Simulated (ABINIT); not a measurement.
ABINIT 10.0.3, DFT, PBE, plane waves, JTH v2.0 PBE PAW: BaTiO3 (from the phase in space group 160, mp-5020) (O3TiBa), 5 atoms. Basis and mesh were picked for this test and aren't claimed converged.

```json
{
  "cell": "4.03, 4.03, 4.03 Å; 89.8, 89.8, 89.8°",
  "task": "scf",
  "ecut": "22 Ha",
  "nband": "24",
  "k mesh (ngkpt)": "4×4×4",
  "shiftk": "0×0×0",
  "nstep": "100",
  "tolvrs": "1e-09",
  "occopt": "1",
  "diemac": "12",
  "prtwf": "0",
  "prtden": "0",
  "paral_kgb": "1",
  "ranks over k-points and spins (np_spkpt)": "2",
  "ranks over bands (npband)": "1",
  "ranks over FFT planes (npfft)": "1",
  "bands a rank in one block (bandpp)": "24",
  "wfoptalg": "114",
  "nline": "4 (default)",
  "iscf": "17 (default)",
  "npulayit": "7 (default)",
  "diemix": "0.7 (default)",
  "dielng": "1.07748 (default)",
  "kptopt": "1 (default)",
  "k-points after symmetry": "13",
  "bands": "24",
  "symmetry_operations": "6"
}
```

```xyz
5
Lattice="2.8483 1.6444 2.3356 -2.8483 1.6444 2.3356 0.0000 -3.2889 2.3356" Properties=species:S:1:pos:R:3 pbc="T T T"
O     -1.3978     0.8070     4.5721
O      0.0000    -1.6141     4.5721
O      1.3978     0.8070     4.5721
Ti     0.0000     0.0000     3.5967
Ba     0.0000     0.0000     0.0010
```

Yardstick: the run with pawecutdg = 66 Ha, which is not proven converged either. Single runs; times are not shown.

Measured:

```
setting            energy against the reference  difference in forces (largest component)  difference in pressure
-----------------  ----------------------------  ----------------------------------------  ----------------------
pawecutdg = 44 Ha               +0.037 meV/atom                                 1.3 meV/Å               0.024 GPa
pawecutdg = 33 Ha                +0.46 meV/atom                                 1.6 meV/Å               0.053 GPa
```

**Question.** Estimate the difference from the reference for pawecutdg = 22 Ha.

**Answer.** energy against the reference: −0.47 meV/atom; difference in forces (largest component): 27 meV/Å; difference in pressure: 0.021 GPa. Total energies are compared here; differences between like cells depend less on the fine grid.
